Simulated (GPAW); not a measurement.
σxx against uniaxial strain in rock-salt CaO (space group 225): C11 (GPAW, PBEsol)

```
CaO
1.0
    0.00000     2.38920     2.38920
    2.35336     0.00000     2.38920
    2.35336     2.38920     0.00000
Ca O
1 1
Direct
  0.00000   0.00000   0.00000
  0.50000   0.50000   0.50000
```

Method of the run: PBEsol, GPAW PAW datasets PBEsol (made by gpaw-setup) (plane waves; GPAW). Settings: mode = pw; ecut = 1040 eV; xc = PBEsol; kpts = 14 14 14; mesh shift (steps) = 0 0 0; occupations.name = fermi-dirac; occupations.width = 0.01 eV; nbands = -8; convergence.density = 1e-06 e/electron; convergence.energy = 1e-06 eV/electron; convergence.bands = -6; symmetry.symmorphic = false; symmetry.tolerance = 0.0005; maxiter = 120. The cell above is the first row's. The rows stretch one cube axis (x) by the strain ε and hold the other two. Stress is positive in tension. In all rows fractional positions and the k mesh are held.

```
ε (%)  σxx (GPa)
-----  ---------
-1.5       -3.75
-1.0       -2.42
-0.5       -1.17
0.0         0.00
0.5         1.10
1.0         2.13
1.5         3.09
2.0            ?
```

The 7 complete rows are fitted with a parabola, σxx against ε. Least squares gives σxx = 0.001 + 2.2779·ε - 0.1471·ε². Residuals (row less fit): -0.003, 0.004, 0.005, -0.001, -0.003, -0.002, 0.003; standard error 0.004 (degrees of freedom: 4). The slope at ε = 0, 2.2779 GPa per cent, gives C11 ≈ 100 × 2.2779 = 228 GPa, for the static lattice.

Problem. What does the fit predict for σxx at ε = 2.0, and how far is the calculated value from it?

Solution. σxx = 0.001 + 2.2779 × 2.0 - 0.1471 × 2.0² = 3.968 GPa. The calculation gives 3.99 GPa, 0.022 GPa above the prediction (0.3 % of the range of σxx in the table). The row lies outside the fitted rows, so this is an extrapolation. From the scatter of the fitted rows alone, a prediction at this place has a standard error of 0.008 GPa, so the miss is 2.8 times that.

Carrying the step between the two nearest rows on in a straight line would have given 4.05, off by 0.06; series whose last step already gives the withheld value aren't shown. The reference cell has the volume at which an earlier scan in this program and functional put its minimum by a fit. The runs keep the symmetry of the cell, so they don't test it for distortions. The unstrained cell stands at a pressure of 0.00 GPa, and the constants belong to that pressure. By symmetry this strain leaves no force on the atoms; the largest in the rows is 0.000 eV/Å. Cutoffs and mesh are single choices, not tested for convergence of this quantity. Series with a scatter that would blur these digits, or in which a gap closes, are not shown. Strain series were run only where this level's volume lies within 10 % of a first guess from the measured size.
